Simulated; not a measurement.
# Sr₃SbN in the anti-perovskite structure (space group Pm-3m, No. 221; a cell from a computed database, its experimental status unchecked)

```
CELL_PARAMETERS angstrom
      5.20702     0.00000     0.00000
      0.00000     5.20702     0.00000
      0.00000     0.00000     5.20702
ATOMIC_POSITIONS crystal
  Sr 0.00000 0.50000 0.50000
  Sr 0.50000 0.00000 0.50000
  Sr 0.50000 0.50000 0.00000
  Sb 0.00000 0.00000 0.00000
  N  0.50000 0.50000 0.50000
```

Calculations: unnamed code, PBE, PAW, cutoff 420 eV, spin-orbit coupling left out, earlier PAW set. Settings: 7×7×7 k-points, 0.05 eV Fermi–Dirac smearing.

Volume per atom: 28.24 Å³
Density: 4.69 g/cm³
Band gap: 0.29 eV, direct at Γ
Electron mass (degenerate bands, along [100]): 0.11, 0.69 mₑ
Hole mass (degenerate bands, along [100]): 0.100, 0.44, 0.44 mₑ
Lowest conduction-band minima above the VBM: Γ 0.29 eV
Total energy: -3501.186 eV/atom (σ→0; compares only within this code and set-up)

With Sb present, leaving out spin-orbit coupling can change the band edges. Effective masses come from finite differences of ±0.01 Å⁻¹. Stability against distortions was not tested. A zero or small gap of Sr3SbN can be the functional's error rather than a property of the material.
